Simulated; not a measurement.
Base system: Fe2O3 in the corundum structure (space group R-3c, No. 167; a = 4.7723 Å, c = 13.3106 Å (hexagonal axes); ferromagnetic, with Fe in a low-spin state). Axes: x lies along a and z along c of the hexagonal cell.

Computed with PBE, spin-orbit coupling left out.

Strains are applied to the cell and any free atomic positions relax; under biaxial strain the out-of-plane vector relaxes too; under stress the whole cell relaxes.

One change was made to it. Results:

The energy grows by 0.4 meV/atom; the largest site moment remains 0.86 μB; the volume per atom grows by 0.04 Å³ (8.75 Å³ → 8.79 Å³).

**Question.** Which of these changes matches the shifts?
A. uniaxial strain ε_zz = +1.46 %
B. biaxial strain +1.75 %, plane normal [001], relaxed out of plane
C. uniaxial stress, 8 GPa compression along z
D. biaxial strain +0.47 %, plane normal [001], relaxed out of plane

**Answer.** D, biaxial strain +0.47 %, plane normal [001], relaxed out of plane. For comparison, the energy relative to the base in the other runs: uniaxial stress, 8 GPa compression along z gives +7.9 meV/atom; uniaxial strain ε_zz = +1.46 % gives +2.2 meV/atom; biaxial strain +1.75 %, plane normal [001], relaxed out of plane gives +5.6 meV/atom.

Stability under load was not tested beyond the relaxation. No Hubbard U is applied and the magnetic state is the run's own (Fe2O3 ferromagnetic, low-spin); other magnetic orders, among them hematite's antiferromagnetic one, which fits the same primitive cell, were not tried and can change the gap, the cell and the response to strain. In its common phase, real Fe2O3 is a high-spin antiferromagnetic insulator at low temperature, with much larger Fe moments and a larger cell than here.
